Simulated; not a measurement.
The starting structures come from a database of crystals and need not be the phases stable at ambient conditions.

 Where the default PAW files enter, the runs use the earlier of the program's two default sets.

```xyz
5
Lattice="3.9833 0.0000 0.0000 0.0000 5.7252 0.0000 0.0000 2.8626 2.8753" Properties=species:S:1:pos:R:3 pbc="T T T"
Ba     0.0000     5.7252     0.0196
Ti     1.9917     2.8626     0.1064
O      1.9917     1.4683     1.3508
O      1.9917     4.2569     1.3508
O      0.0000     5.7252     2.8075
```

Space group of this cell: Amm2. The cell is taken as given; by r2SCAN its mean pressure is -1.8 GPa.

The current runs along the normal of the first two printed vectors. All runs by the program, plane waves and PAW, without spin-orbit coupling; the base is r2SCAN.

```tsv
run	mean pressure (GPa)	gap (eV)	mid-gap κ (1/Å)
base	-1.8	2.56	0.344
all lengths scaled by 0.98	9.8	2.73	0.347
all lengths scaled by 1.02	-10.4	2.39	0.340
lda in place of r2scan	-9.2	2.12	0.319
lengths across the current scaled by 0.98, ions clamped	5.8	2.64	0.345
lengths across the current scaled by 1.02, ions clamped	-7.9	?	?
lengths along the current scaled by 0.97, ions clamped	3.6	2.66	0.348
lengths along the current scaled by 1.03, ions clamped	-6.2	?	0.340
pbesol in place of r2scan	-4.6	?	?
```

Question: Complete the blanks.

Answer: 
- lengths across the current scaled by 1.02, ions clamped, gap (eV): 2.46
- lengths across the current scaled by 1.02, ions clamped, mid-gap κ (1/Å): 0.342
- lengths along the current scaled by 1.03, ions clamped, gap (eV): 2.43
- pbesol in place of r2scan, gap (eV): 2.16
- pbesol in place of r2scan, mid-gap κ (1/Å): 0.321
